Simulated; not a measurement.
# Effect of biaxial strain +1.00 %, plane normal [111], relaxed out of plane on KTaO3

The parent structure is KTaO$_{3}$ in the cubic perovskite structure (space group Pm-3m, No. 221; a = 3.985 Å). Axes: x, y, z lie along the cube axes.

Now apply this change: tensile biaxial strain of 1.00 % in the plane normal to [111], as in epitaxy on a mismatched substrate; the out-of-plane cell vector and the atoms relax.

The values are results of PBEsol, without spin-orbit coupling, not measurements. Settings: 8×8×8 k-points, 0.05 eV Fermi–Dirac smearing.

The space group goes from Pm-3m (No. 221) to R-3m (No. 166) and the shortest interatomic distance increases by 0.008 Å, from 1.993 Å to 2.001 Å. The energy goes up by 2.9 meV/atom and the band gap falls by 0.073 eV, from 2.14 eV to 2.06 eV. The gap character is indirect, T → Γ and the smallest direct gap drops by 0.105 eV, from 2.75 eV to 2.64 eV. The electron mass is 0.45 mₑ out of plane, 0.36 mₑ in plane (at Γ) and the hole mass amounts to 2.3 mₑ out of plane, 1.2 mₑ in plane (at R). The out-of-plane strain amounts to -0.80 % and the ratio −ε⊥/ε∥ is 0.80. The mean in-plane stress (compression positive) amounts to -3.5 GPa.

Final structure (turned so that z lies along the plane normal):

```
CELL_PARAMETERS angstrom
      5.69242     0.00000     0.00000
      2.84621     4.92978     0.00000
      2.84621    -1.64326     2.28261
ATOMIC_POSITIONS crystal
  K  0.00000 0.00000 0.00000
  Ta 0.00000 0.50000 0.50000
  O  0.50000 0.00000 0.00000
  O  0.00000 0.50000 0.00000
  O  0.50000 0.50000 0.00000
```

Cost of the whole job for the changed cell (relaxation, final SCF and bands): about 50 core-seconds (a rough figure).

Spin-orbit coupling, missing from the scalar runs, can matter with Ta. Effective masses come from finite differences of ±0.01 Å⁻¹. No phonon test of stability was made. k-point labels follow each cell's own Brillouin zone.
